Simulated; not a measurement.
The parent structure is TlBiS$_{2}$ (space group R-3m, No. 166).

```
TlBiS2
1.0
    2.07859     1.20008     7.44473
   -2.07859     1.20008     7.44473
    0.00000    -2.40015     7.44473
Tl Bi S
1 1 2
Direct
  0.50000   0.50000   0.50000
  0.00000   0.00000   0.00000
  0.26316   0.26316   0.26316
  0.73684   0.73684   0.73684
```

Cartesian axes are those of the cell as printed.

Computed with Kohn–Sham DFT with the PBE functional, run with PAW and 420 eV plane waves, without spin-orbit coupling.

Base values:

| Property | Result |
|---|---|
| Electron mass | 0.21 mₑ along c, 0.15 mₑ across (at Γ) |
| Band gap | 0.50 eV |
| Gap character | direct at Γ |

Modification: uniaxial strain ε_zz = −0.60 %, all other strain components held at zero; the atoms relax in the strained cell.

Task: What happens to the electron mass, band gap, gap character and stress?

Result: The electron mass goes from 0.21 mₑ along c, 0.15 mₑ across (at Γ) to 0.20 mₑ along z, 0.15 mₑ across (at Γ); the band gap falls by 0.04 eV (0.50 eV → 0.46 eV); the gap character is still direct at Γ; the stress (xx, yy, zz, yz, xz, xy; compression positive) amounts to (0.17, 0.17, 0.36, 0.00, 0.00, 0.00) GPa.

Spin-orbit coupling, missing from the scalar runs, can matter with Bi and Tl. Masses are band curvatures over ±0.01 Å⁻¹ around the edge. No phonon test of stability was made.
